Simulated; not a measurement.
Levels about the gap of amorphous silicon oxynitride (Si27O24N20) (71 atoms in a cell of 915 Å³, 2.58 g/cm³; zone centre alone, so wide bands show as single levels with stretches between that a denser mesh fills), at the geometry that PBE relaxed, where it gives 0.1 GPa on a denser mesh. The participation number counts the atoms over which a state spreads; weights are charges in smoothed Voronoi cells. The levels come from a single point, so bond lengths are those of that geometry. Method of the levels: PBE, scalar-relativistic without spin-orbit coupling. Sampling: the zone centre alone; Fermi-Dirac width 0.02 eV; no spin polarisation. At PBE the levels at the filled edge of the gap are localised (band-tail or defect states), and the nearest filled and empty levels with participation numbers above 9 lie 3.1 eV apart at the zone centre. That filled level is still far less spread out than the empty ones.

A CHGNet melt-quench gave the starting glass, which DFT then relaxed. O and N atoms were pushed apart under 1.9 Å during the dynamics, to hinder bonds among them. It is a model cell: composition and starting density were chosen by hand, and all elements were melted together. No dispersion term was used. Its density started from a set value of 2.73 and ended at 2.58 g/cm³. The simulated quench (nominally 1300 K/ps over its main leg) is rapid and tends to freeze in more defects than a deposited or slowly cooled glass has. Values belong to this one cell and scatter from quench to quench. The volume was free in the relaxation, at fixed shape. Stress components on the final sampling reach 3.3 GPa.

| E - E(highest filled), eV | filling | participation number | largest on | weight N | weight Si | weight O |
|---|---|---|---|---|---|---|
| -0.96 | filled | 12.7 | N, 3 neighbours | 0.70 | 0.10 | 0.21 |
| -0.76 | filled | 9.5 | N, 3 neighbours | 0.78 | 0.10 | 0.12 |
| -0.53 | filled | 7.1 | N, 2 neighbours | 0.74 | 0.11 | 0.15 |
| -0.46 | filled | 9.6 | N, 2 neighbours | 0.79 | 0.10 | 0.12 |
| -0.22 | filled | 5.9 | N, 2 neighbours | 0.80 | 0.11 | 0.09 |
| -0.01 | filled | 3.9 | N, 2 neighbours | 0.78 | 0.11 | 0.11 |
| 0.00 | filled | 3.9 | N, 2 neighbours | 0.77 | 0.12 | 0.11 |
| 2.62 | empty | 33.0 | Si, 4 neighbours | 0.23 | 0.45 | 0.32 |
| 3.51 | empty | 24.1 | Si, 4 neighbours | 0.25 | 0.52 | 0.23 |
| 3.76 | empty | 19.7 | Si, 4 neighbours | 0.31 | 0.53 | 0.16 |
| 3.88 | empty | 14.3 | Si, 4 neighbours | 0.26 | 0.53 | 0.21 |
| 4.11 | empty | 30.6 | Si, 4 neighbours | 0.30 | 0.52 | 0.18 |
| 4.39 | empty | 32.9 | Si, 4 neighbours | 0.31 | 0.53 | 0.16 |
| 4.57 | empty | 26.0 | Si, 4 neighbours | 0.26 | 0.52 | 0.22 |

Most localised among these is the filled level at +0.00 eV, on a N atom, which has 2 neighbours (Si 1.64 Å, Si 1.64 Å).
